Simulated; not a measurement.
Take Zr in the hcp (Mg type) structure (space group P6_3/mmc, No. 194; a = 3.182 Å, c = 5.124 Å; relaxed with 0.1 eV smearing) as the base. Axes: x lies along a and z along c of the hexagonal cell.

Level of theory: PBEsol, spin-orbit coupling left out.

Strains are applied to the cell and any free atomic positions relax; under stress the whole cell relaxes.

One change was made to it. Results:

The energy goes up by 3.3 meV/atom; the volume per atom falls by 0.18 Å³ (22.47 Å³ → 22.29 Å³).

Q: Name the change that was made.
(A) isotropic strain +2.23 %
(B) uniaxial strain ε_xx = +2.66 %
(C) strain tensor (xx, yy, zz, yz, xz, xy) = (−0.66, −0.60, +1.56, +0.30, −0.27, −0.96) %
(D) tensor shear ε_xz = +0.14 %
(E) uniaxial stress, 2 GPa compression along x

A: E, uniaxial stress, 2 GPa compression along x. For comparison, the volume per atom in the other runs: strain tensor (xx, yy, zz, yz, xz, xy) = (−0.66, −0.60, +1.56, +0.30, −0.27, −0.96) % gives 22.53 Å³; tensor shear ε_xz = +0.14 % gives 22.47 Å³; uniaxial strain ε_xx = +2.66 % gives 23.07 Å³; isotropic strain +2.23 % gives 24.01 Å³.

Beyond what the load breaks, stability against distortions was not tested. All final runs are without spin polarisation.
